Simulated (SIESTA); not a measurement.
SIESTA run on Na (P6_3/mmc, 4 atoms in the cell): self-consistent single point.

Method: GGA PBE, numerical atomic orbitals DZP, PseudoDojo PBE standard norm-conserving potentials (rewritten from UPF to PSML) in SIESTA.

The change in words: lattice scaled by 0.98. Reference geometry:
```
CELL_PARAMETERS angstrom
      4.61321     0.00000     0.00000
     -2.30660     3.99516     0.00000
      0.00000     0.00000     8.66013
ATOMIC_POSITIONS crystal
  Na 0.66667 0.33333 0.75000
  Na 0.33333 0.66667 0.25000
  Na 0.00000 0.00000 0.00000
  Na 0.00000 0.00000 0.50000
```

Reference input (self-consistent single point, DFT, GGA PBE, numerical atomic orbitals DZP, PseudoDojo PBE standard norm-conserving potentials (rewritten from UPF to PSML)): XC.functional = GGA; XC.authors = PBE; potentials = PseudoDojo PBE standard; PAO.BasisSize = DZP; PAO.EnergyShift = 0.01 Ry; MeshCutoff = 400 Ry; kgrid.MonkhorstPack = 6 6 3; OccupationFunction = FD; ElectronicTemperature = 0.1 eV; MaxSCFIterations = 150; SCF.Mixer.Method = Pulay; SCF.Mixer.Weight = 0.25. This run's input differs from it in these lines:

```diff
@@ -11,5 +11,5 @@
 %block LatticeVectors
-     4.613210000    0.000000000    0.000000000
-    -2.306605000    3.995157000    0.000000000
-     0.000000000    0.000000000    8.660130000
+     4.520946000    0.000000000    0.000000000
+    -2.260473000    3.915254000    0.000000000
+     0.000000000    0.000000000    8.486927000
 %endblock LatticeVectors
@@ -17,6 +17,6 @@
 %block AtomicCoordinatesAndAtomicSpecies
-     2.306607307    1.331717668    6.495097500  1
-    -0.000002307    2.663439332    2.165032500  1
+     2.260475260    1.305083362    6.365195250  1
+    -0.000002260    2.610170638    2.121731750  1
      0.000000000    0.000000000    0.000000000  1
-     0.000000000    0.000000000    4.330065000  1
+     0.000000000    0.000000000    4.243463500  1
 %endblock AtomicCoordinatesAndAtomicSpecies
```

Log, with long lists cut:

```
        iscf     Eharris(eV)        E_KS(eV)     FreeEng(eV)     dDmax    Ef(eV) dHmax(eV)
   scf:    1    -4971.702486    -4972.310941    -4972.365784  0.614248 -3.037457  2.418426
   scf:    2    -4972.404010    -4972.358188    -4972.412819  0.023764 -3.070231  1.695602
   scf:    3    -4972.438257    -4972.401595    -4972.455644  0.045664 -3.147677  0.025744
   scf:    4    -4972.401527    -4972.401565    -4972.455619  0.001709 -3.154074  0.046126
   scf:    5    -4972.401593    -4972.401580    -4972.455644  0.000689 -3.153029  0.020042
   scf:    6    -4972.401578    -4972.401579    -4972.455650  0.000543 -3.152437  0.000510
mix: Pulay -- inversion failed, > SVD [rank/size] 3 / 5
   scf:    7    -4972.401580    -4972.401580    -4972.455650  0.000012 -3.152451  0.000052
   scf:    8    -4972.401580    -4972.401580    -4972.455650  0.000002 -3.152453  0.000015
SCF Convergence by DM+H criterion
max |DM_out - DM_in|         :     0.0000018881
max |H_out - H_in|      (eV) :     0.0000149068
SCF cycle converged after 8 iterations

Using DM_out to compute the final energy and forces

siesta: E_KS(eV) =            -4972.4016

siesta: E_KS - E_eggbox =     -4972.4016

siesta: Atomic forces (eV/Ang):
     1   -0.000018    0.000010    0.000000
     2    0.000018   -0.000010   -0.000000
     3   -0.000000    0.000000    0.000000
     4   -0.000000    0.000000   -0.000000
   Tot   -0.000000    0.000000    0.000000
   Max    0.000018
   Res    0.000009    sqrt( Sum f_i^2 / 3N )
   Max    0.000018    constrained

Stress tensor Voigt[x,y,z,yz,xz,xy] (kbar):        0.20        0.33      -16.40        0.00        0.00        0.11
(Free)E + p*V (eV/cell)    -4971.9599
   [... lines left out ...]
siesta: FreeEng =     -4972.455650
   [... lines left out ...]
siesta:     0.000127    0.000069    0.000000
siesta:     0.000069    0.000206    0.000000
siesta:     0.000000    0.000000   -0.010234

siesta: Cell volume =        150.224141 Ang**3

siesta: Pressure (static):
siesta:                Solid            Molecule  Units
siesta:           0.00003594          0.00003595  Ry/Bohr**3
siesta:           0.00330031          0.00330044  eV/Ang**3
siesta:           5.28768514          5.28788016  kBar
```

The run converged in 8 iterations. Against the reference run the free energy rises by 2.6 meV/atom and the pressure goes from 0.06 to 0.53 GPa.

This hexagonal cell is not sodium's ambient phase, which is bcc. It comes from a database of computed structures, without a prior relaxation at this level. For this run, on top of that: lattice scaled by 0.98. Values carry the incompleteness of an atom-centred basis, and convergence with the k-mesh (6 6 3) was not tested, so an energy change of a few meV/atom in this metal is only rough.
